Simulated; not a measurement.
# NaCl under a change: tensor shear ε_xy = +0.57 %

Base system: NaCl in the rock salt structure (space group Fm-3m, No. 225; a = 5.696 Å). Axes: x, y, z lie along the cube axes.

The change: a pure shear with ε_xy = ε_yx = 0.0057, atoms relaxed at fixed cell.

Level of theory: PBE/PAW, no SOC. Γ-centred 10×10×10 mesh, Fermi–Dirac width 0.05 eV.

The volume per atom stays 23.09 Å³ and the space group becomes Immm (No. 71) (base: Fm-3m (No. 225)). The shortest interatomic distance is still 2.848 Å and the energy hardly moves. The pressure (mean of the normal stresses, compression positive) remains 0.00 GPa and the band gap shrinks by 0.02 eV, from 5.00 eV to 4.98 eV. The gap character is still direct at Γ and the electron mass remains 0.40 mₑ (at Γ). The valence-band top at Γ (three highest levels, from the VBM) goes from 0.00, 0.00, 0.00 eV to 0.00, -0.02, -0.04 eV and the stress (xx, yy, zz, yz, xz, xy; compression positive) amounts to (0.01, 0.01, 0.00, 0.00, 0.00, -0.14) GPa.

The cells carry an imposed strain or load. Masses are band curvatures over ±0.01 Å⁻¹ around the edge. Whether these cells are dynamically stable was not tested. k-point labels follow each cell's own Brillouin zone.
